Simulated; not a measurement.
Start of a relaxation of zinc blende InP, (001) cell, strained to AlAs (held in plane at the lattice of AlAs):

```yaml
crystal:
  lattice:
    - [4.05122, 0.00000, 0.00000]
    - [0.00000, 4.05122, 0.00000]
    - [0.00000, 0.00000, 6.11797]
  atoms:
    - { symbol: In, position: [0.00000, 0.00000, 0.00000] }
    - { symbol: P, position: [0.50000, 0.00000, 0.25000] }
    - { symbol: In, position: [0.50000, 0.50000, 0.50000] }
    - { symbol: P, position: [0.00000, 0.50000, 0.75000] }
```

Calculation: PBE (plane waves to 420 eV, PAW). Scalar-relativistic, without spin–orbit coupling. Its k-point mesh 8×8×5, Fermi–Dirac width 0.01 eV.

Held fixed: cell quantities a, b, angles; free forces relaxed under 0.01 eV/Å.

Question: What does it relax into, and how much energy is released?

Answer: The energy falls by 0.006 eV, and the end has space group I-4m2, which the start had and the run cannot lower.

```yaml
crystal:
  lattice:
    - [4.05122, 0.00000, 0.00000]
    - [0.00000, 4.05122, 0.00000]
    - [0.00000, 0.00000, 6.19544]
  atoms:
    - { symbol: In, position: [0.00000, 0.00000, 0.00000] }
    - { symbol: P, position: [0.50000, 0.00000, 0.25000] }
    - { symbol: In, position: [0.50000, 0.50000, 0.50000] }
    - { symbol: P, position: [0.00000, 0.50000, 0.75000] }
```
